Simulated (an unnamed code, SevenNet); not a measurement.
For Y5Si3 (P6₃/mcm, No. 193; structure not from a measured cell), the machine-learned potential SevenNet-0 (trained on PBE and PBE+U data) gives:

```
Quantity                         Result
------------------------------  -------
equilibrium lattice constant a  8.467 Å
c axis length                   6.375 Å
```

Task: What does PBEsol (plane waves, PAW; the unnamed code) give for the same quantities?

Result: 
- lattice constant a: 8.374 Å (drops by 1.1 %)
- lattice parameter c: 6.288 Å (shrinks by 1.4 %)

Changes are worked out from the printed values.

Unless a cell is named, each level is at its own relaxed cell (SevenNet-0 24.74, PBEsol 23.87 Å³/atom).

Caveats: the relaxation could not lower the start's symmetry, so the cell can be a saddle point above a distorted one (SevenNet-0, PBEsol). The unnamed code's density-functional and Hartree–Fock values are scalar-relativistic unless marked +SOC, with PAW data made under PBE.
